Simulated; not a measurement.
Mo on the Al site (Mo_Al) in wurtzite AlN (start: the Al site; 96-site cell, 2×2×2 shifted sampling). Level of theory: PBE, PAW (plane waves to 420 eV). Total energies of the localised charge states, counted from that of charge +2, and their image corrections (point charge with alignment); the host's valence-band maximum lies at 6.942 eV on the cells' energy zero and its gap is 4.03 eV.

| charge | moment (μB) | E − E(first) (eV) | correction (eV) |
|---|---|---|---|
| +2 | 1.0 | 0.000 | 1.298 |
| +1 | 2.0 | 8.950 | 0.430 |
| 0 | 1.0 | 19.209 | 0.000 |
| −1 | 0.0 | 29.654 | 0.010 |

### Question
Derive the transition levels above the valence-band maximum and say which of them are thermodynamic.

### Answer
A level is the Fermi energy at which two charges have equal formation energy: ε(q/q′) = [E(q′) + corr(q′) − E(q) − corr(q)] / (q − q′) − E_VBM.
ε(+2/+1) = [(8.950 + 0.430) − (0.000 + 1.298)] / 1 − 6.942 = 1.14 eV
ε(+1/0) = [(19.209 + 0.000) − (8.950 + 0.430)] / 1 − 6.942 = 2.89 eV
ε(0/−1) = [(29.654 + 0.010) − (19.209 + 0.000)] / 1 − 6.942 = 3.51 eV
Thermodynamic levels at least 0.1 eV inside the gap: (+2/+1) at 1.14 eV; (+1/0) at 2.89 eV; (0/−1) at 3.51 eV. Corrections reach 1.30 eV, so the outer levels may be off by several tenths of an eV. Charges with a result: +2, +1, 0, −1. Others weren't obtained, and one of them could lie lower, also by skipping a charge. Flagged in the runs: a host whose relaxation on this sampling wasn't shown to rest, a strain field that reaches the edge of the cell.
